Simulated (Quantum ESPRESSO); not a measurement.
**Converging the k-point mesh: PbTe (I4mm, 2 atoms in the cell)**

```yaml
crystal:
  lattice:
    - [0.00000, 3.22031, 3.22031]
    - [3.22031, 0.00000, 3.22031]
    - [3.22031, 3.22031, 0.00000]
  atoms:
    - { symbol: Te, position: [0.50776, 0.50776, 0.49224] }
    - { symbol: Pb, position: [0.00000, 0.00000, 0.00000] }
```

Computed with PBE, GBRV 1.5 ultrasoft (PBE) pseudopotentials (plane waves; Quantum ESPRESSO).

Base settings: ecutwfc = 40 Ry; ecutrho = 200 Ry; occupations = smearing; smearing = fd; degauss = 0.0036749 Ry; potentials = {Te: te_pbe_v1.uspp.F.UPF, Pb: pb_pbe_v1.uspp.F.UPF}; K_POINTS = automatic 6 6 6 0 0 0; conv_thr = 1e-09 Ry; mixing_beta = 0.7.

The second cell is the first with its lattice scaled by 0.98.

Only quantities that move along the ladder and can be compared are tabulated.

The count of work is k-points × plane waves × bands × iterations; it is no time. Core times come from one kind of shared machine, to one figure; runs under 30 s give none.

The starting cell has typed, rounded lattice constants, without a prior relaxation at this level. Its lattice was rescaled by up to half a per cent. One atom was moved a little off its site on purpose. Spin-orbit coupling is off.

| K_POINTS | free energy less the last step's (meV/atom) | energy of the compressed cell less the first (meV/atom) | pressure (GPa) | largest difference of a force vector from the last step's (eV/Å) | gap on the mesh (eV) | count of work / last | core time / last (rough) |
|---|---|---|---|---|---|---|---|
| automatic 2 2 2 0 0 0 | 860.57 | 154.99 | 10.26 | 0.584 | 0.564 | 0.0066 | – |
| automatic 3 3 3 0 0 0 | -24.95 | 50.34 | 2.43 | 0.038 | 1.850 | 0.0098 | – |
| automatic 4 4 4 0 0 0 | 3.97 | 51.14 | 2.52 | 0.046 | 0.696 | 0.024 | – |
| automatic 5 5 5 0 0 0 | -0.85 | 50.69 | 2.50 | 0.018 | 1.194 | 0.033 | – |
| automatic 6 6 6 0 0 0 | -0.44 | 50.99 | 2.51 | 0.012 | 0.697 | 0.055 | – |
| automatic 7 7 7 0 0 0 | -0.67 | 50.41 | 2.48 | 0.005 | 0.991 | 0.073 | – |
| automatic 8 8 8 0 0 0 | 0.06 | 50.78 | 2.50 | 0.004 | 0.698 | 0.11 | 0.1 |
| automatic 9 9 9 0 0 0 | -0.20 | 50.57 | 2.49 | 0.002 | 0.885 | 0.14 | 0.1 |
| automatic 10 10 10 0 0 0 | -0.02 | 50.63 | 2.49 | 0.002 | 0.698 | 0.19 | 0.2 |
| automatic 12 12 12 0 0 0 | -0.01 | 50.60 | 2.49 | 0.001 | 0.698 | 0.30 | 0.3 |
| automatic 13 13 13 0 0 0 | -0.01 | 50.59 | 2.49 | 0.001 | 0.793 | 0.36 | 0.3 |
| automatic 14 14 14 0 0 0 | 0.00 | 50.59 | 2.49 | 0.000 | 0.698 | 0.45 | 0.3 |
| automatic 16 16 16 0 0 0 | 0.00 | 50.59 | 2.49 | 0.000 | 0.698 | 0.64 | 0.5 |
| automatic 17 17 17 0 0 0 | 0.00 | 50.59 | 2.49 | 0.000 | 0.755 | 0.74 | 0.6 |
| automatic 19 19 19 0 0 0 | 0.00 | 50.59 | 2.49 | 0.000 | 0.744 | 1.0 | 1 |

Coarsest K_POINTS that holds the energy of the compressed cell less the first within 1 meV/atom of the last step, with all finer ones: automatic 3 3 3 0 0 0, at 0.0098 of the last step's count of work; the step before is off by 100 meV/atom.

Coarsest K_POINTS that holds the pressure within 0.05 GPa of the last step, with all finer ones: automatic 4 4 4 0 0 0, at 0.024 of the last step's count of work; the step before is off by 0.06 GPa.

The energy difference between the two cells stays within 1 meV/atom of the last step's from automatic 3 3 3 0 0 0 on, the total only from automatic 5 5 5 0 0 0 on: much of the error is common to both cells and cancels.

The gap on the mesh jumps up and down from mesh to mesh; it is no smooth measure of convergence.
